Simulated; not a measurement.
A structure of Ni, three planes-slab on hcp Os, six planes-slab (a run towards one local minimum of the spacing) (facing atoms over hollows or bridges; layers strained to one cell; started ferromagnetic) off equilibrium:

```yaml
crystal:
  lattice:
    - [2.71493, 0.00000, 0.00000]
    - [-1.35746, 2.35120, 0.00000]
    - [0.00000, 0.00000, 35.21000]
  atoms:
    - { symbol: Os, position: [0.33333, 0.66666, 0.25561] }
    - { symbol: Os, position: [0.66666, 0.33333, 0.31786] }
    - { symbol: Os, position: [0.33333, 0.66666, 0.38012] }
    - { symbol: Os, position: [0.66666, 0.33333, 0.44237] }
    - { symbol: Os, position: [0.33333, 0.66666, 0.50463] }
    - { symbol: Os, position: [0.66666, 0.33333, 0.56688] }
    - { symbol: Ni, position: [0.33333, 0.66666, 0.63079], spin: 0.7 }
    - { symbol: Ni, position: [0.66666, 0.33333, 0.68759], spin: 0.7 }
    - { symbol: Ni, position: [0.00000, 0.00000, 0.74439], spin: 0.7 }
```

The numbers are results of PBE+D3(BJ) (plane waves to 420 eV, PAW), not measurements. Spin–orbit coupling is left out; the geometry lies near a switch of the D3 term's coordination numbers. Its k-point mesh 18×18×1, Fermi–Dirac width 0.05 eV. A dipole correction is on.

What forces act on the atoms (eV/Å, in the order given)?


```
atom     Fx     Fy      Fz
----  -----  -----  ------
Os1   0.000  0.000   1.188
Os2   0.000  0.000  -0.710
Os3   0.000  0.000  -0.462
Os4   0.000  0.000   0.413
Os5   0.000  0.000   0.670
Os6   0.000  0.000   0.049
Ni7   0.000  0.000  -0.658
Ni8   0.000  0.000   0.206
Ni9   0.000  0.000  -0.694
```
